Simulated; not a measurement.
Cell of (MgO)6/(TiN)6 rock salt (001) superlattice on MgO, relaxed at this level with a, b, angles of the cell held:

```yaml
crystal:
  lattice:
    - [3.00776, 0.00000, 0.00000]
    - [0.00000, 3.00776, 0.00000]
    - [0.00000, 0.00000, 25.62822]
  atoms:
    - { symbol: Mg, position: [0.00000, 0.00000, 0.00069] }
    - { symbol: O, position: [0.50000, 0.50000, 0.00082] }
    - { symbol: Mg, position: [0.50000, 0.50000, 0.08384] }
    - { symbol: O, position: [0.00000, 0.00000, 0.08384] }
    - { symbol: Mg, position: [0.00000, 0.00000, 0.16684] }
    - { symbol: O, position: [0.50000, 0.50000, 0.16684] }
    - { symbol: Mg, position: [0.50000, 0.50000, 0.24983] }
    - { symbol: O, position: [0.00000, 0.00000, 0.24983] }
    - { symbol: Mg, position: [0.00000, 0.00000, 0.33282] }
    - { symbol: O, position: [0.50000, 0.50000, 0.33283] }
    - { symbol: Mg, position: [0.50000, 0.50000, 0.41598] }
    - { symbol: O, position: [0.00000, 0.00000, 0.41585] }
    - { symbol: Ti, position: [0.00000, 0.00000, 0.50502] }
    - { symbol: N, position: [0.50000, 0.50000, 0.50037] }
    - { symbol: Ti, position: [0.50000, 0.50000, 0.58465] }
    - { symbol: N, position: [0.00000, 0.00000, 0.58424] }
    - { symbol: Ti, position: [0.00000, 0.00000, 0.66568] }
    - { symbol: N, position: [0.50000, 0.50000, 0.66776] }
    - { symbol: Ti, position: [0.50000, 0.50000, 0.75099] }
    - { symbol: N, position: [0.00000, 0.00000, 0.74891] }
    - { symbol: Ti, position: [0.00000, 0.00000, 0.83202] }
    - { symbol: N, position: [0.50000, 0.50000, 0.83243] }
    - { symbol: Ti, position: [0.50000, 0.50000, 0.91165] }
    - { symbol: N, position: [0.00000, 0.00000, 0.91630] }
```

Level of theory: PBE (plane waves to 420 eV, PAW). Spin–orbit coupling is left out; the runs are not spin-polarised. Its k-point mesh 12×12×2, Fermi–Dirac width 0.05 eV.

Task: Give the plane-averaged electrostatic potential energy of an electron along the normal (the smooth PAW potential), about its mean over the cell.

Result: 
```
z (Å) | V (eV)
    0.000 | # -8.76
    0.427 | ############## -1.26
    0.854 | ############################ 7.36
    1.281 | ############################# 7.51
    1.709 | ############### -0.36
    2.136 | # -8.85
    2.563 | ############## -1.12
    2.990 | ############################ 7.37
    3.417 | ############################# 7.45
    3.844 | ############### -0.62
    4.271 | # -8.86
    4.699 | ############## -0.87
    5.126 | ############################# 7.41
    5.553 | ############################# 7.41
    5.980 | ############## -0.87
    6.549 | ### -7.69
    6.977 | ###################### 3.41
    7.404 | ############################# 7.92
    7.831 | ########################## 6.01
    8.258 | ####### -5.07
    8.685 | ### -7.55
    9.112 | ###################### 3.64
    9.539 | ############################# 7.96
    9.967 | ########################## 5.94
   10.394 | ####### -5.16
   10.821 | ### -7.36
   11.248 | ####################### 3.99
   11.675 | ############################## 8.29
   12.102 | ########################## 5.67
   12.529 | ####### -5.10
   12.956 |  -9.21
   13.384 | ############## -1.42
   13.811 | ######################### 5.59
   14.238 | ###################### 3.85
   14.665 | ##### -6.20
   15.092 |  -9.40
   15.519 | ############### -0.46
   15.946 | ########################### 6.30
   16.374 | ##################### 3.19
   16.801 | ##### -6.53
   17.228 | # -9.06
   17.655 | ################# 0.43
   18.082 | ############################ 7.08
   18.509 | ###################### 3.80
   18.936 | #### -6.79
   19.506 | ##### -6.53
   19.933 | ##################### 3.19
   20.360 | ########################### 6.30
   20.787 | ############### -0.46
   21.214 |  -9.40
   21.642 | ##### -6.20
   22.069 | ###################### 3.85
   22.496 | ######################### 5.59
   22.923 | ############## -1.42
   23.350 |  -9.21
   23.777 | ####### -5.10
   24.204 | ########################## 5.67
   24.632 | ############################## 8.29
   25.059 | ####################### 3.99
   25.486 | ### -7.36
```
